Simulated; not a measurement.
# Response to strain in PtS

Consider PtS (space group P4_2/mmc, No. 131).

```xyz
4
Lattice="3.4751 0.0000 0.0000 0.0000 3.4751 0.0000 0.0000 0.0000 6.0673" Properties=species:S:1:pos:R:3 pbc="T T T"
Pt     0.0000     1.7376     0.0000
Pt     1.7376     0.0000     3.0336
S      0.0000     0.0000     1.5168
S      0.0000     0.0000     4.5505
```

Cartesian axes are those of the cell as printed.

Strains are applied to the cell and any free atomic positions relax.

All numbers come from PBEsol, no SOC.

Notes on the quantities. pressure: mean of the normal stresses, compression positive.

```
case                            shortest interatomic distance   pressure
------------------------------  -----------------------------  ---------
base                                                  2.306 Å  -0.01 GPa
uniaxial strain ε_xx = +0.60 %                              ?          ?
uniaxial strain ε_xx = +1.20 %                        2.311 Å  -1.61 GPa
uniaxial strain ε_xx = +1.80 %                        2.314 Å  -2.37 GPa
uniaxial strain ε_xx = +2.40 %                        2.316 Å  -3.10 GPa
uniaxial strain ε_xx = +3.00 %                        2.318 Å  -3.81 GPa
```

Task: Fill in the withheld entries from the trend.

Result: 
- uniaxial strain ε_xx = +0.60 %, shortest interatomic distance: 2.309 Å
- uniaxial strain ε_xx = +0.60 %, pressure: -0.82 GPa

Whether these cells are dynamically stable was not tested.
